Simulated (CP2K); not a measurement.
Short convergence ladders for Li (Im-3m, 1 atom in the cell)

```xyz
1
Lattice="3.0315 0.0000 0.0000 -1.0105 2.8581 0.0000 -1.0105 -1.4291 2.4752" Properties=species:S:1:pos:R:3 pbc="T T T"
Li     0.0000     0.0000     0.0000
```

Base method: PBEsol, GPW, DZVP-MOLOPT-SR-GTH basis, GTH-PBE potentials (GTH_POTENTIALS) (CP2K).

Base settings: CUTOFF = 400 Ry; REL_CUTOFF = 50 Ry; SMEAR/METHOD = GAUSSIAN; SIGMA = 0.1 eV; KPOINTS/SCHEME = MONKHORST-PACK 5 5 5; XC_FUNCTIONAL = PBE:PBESOL; Li/BASIS_SET = DZVP-MOLOPT-SR-GTH-q3; Li/POTENTIAL = GTH-PBE-q3; METHOD = GPW; EPS_DEFAULT = 1e-10.

**The setting basis**

Level: DFT PBEsol, GPW, GTH-PBE potentials, taken from GTH_POTENTIALS for the MOLOPT-SR-GTH sets and from POTENTIAL_UZH for the MOLOPT-PBE-GTH sets.

Moved along: Li/BASIS_SET.

The second cell is the first with its lattice scaled by 0.98.

The mesh stays at the base's, so the ladder's end is converged at best in this setting alone.

The sets are ordered by size and need not be nested.

Only quantities that move along the ladder and can be compared are tabulated.

| basis (functions) | energy of the compressed cell less the first (meV/atom) | pressure (GPa) |
|---|---|---|
| DZVP-MOLOPT-PBE-GTH-q3 (6) | -0.24 | -0.43 |
| DZVP-MOLOPT-SR-GTH-q3 (6) | 0.92 | -0.30 |
| TZVP-MOLOPT-SR-GTH-q3 (7) | -2.78 | -0.74 |
| TZVP-MOLOPT-PBE-GTH-q3 (7) | -2.92 | -0.73 |
| TZV2P-MOLOPT-SR-GTH-q3 (10) | -3.08 | -0.76 |
| TZV2P-MOLOPT-PBE-GTH-q3 (15) | -3.24 | -0.77 |

Coarsest basis (functions) that holds the energy of the compressed cell less the first within 1 meV/atom of the last step, with all finer ones: TZVP-MOLOPT-SR-GTH-q3 (7); the step before is off by 4.2 meV/atom.

Coarsest basis (functions) that holds the pressure within 0.05 GPa of the last step, with all finer ones: TZVP-MOLOPT-SR-GTH-q3 (7); the step before is off by 0.47 GPa.

**The setting eps default**

The mesh stays at the base's, so the ladder's end is converged at best in this setting alone.

Only quantities that move along the ladder and can be compared are tabulated.

```tsv
EPS_DEFAULT	free energy less the last step's (meV/atom)	pressure (GPa)
1e-07	-6.82	-0.80
1e-08	-0.70	-0.35
1e-10	0.01	-0.30
1e-12	0.00	-0.30
1e-14	0.00	-0.30
```

Coarsest EPS_DEFAULT that holds the free energy within 0.5 meV/atom of the last step, with all finer ones: 1e-10; the step before is off by 0.70 meV/atom.

Coarsest EPS_DEFAULT that holds the pressure within 0.1 GPa of the last step, with all finer ones: 1e-08; the step before is off by 0.50 GPa.

On the base run: the starting cell has typed, rounded lattice constants, without a prior relaxation at this level. Its lattice was rescaled by up to half a per cent. Values carry the incompleteness of an atom-centred basis. The potentials were made for another functional than the one used. Without a gap this mesh is coarse (it stands for a supercell whose shortest vector is 15 Å).
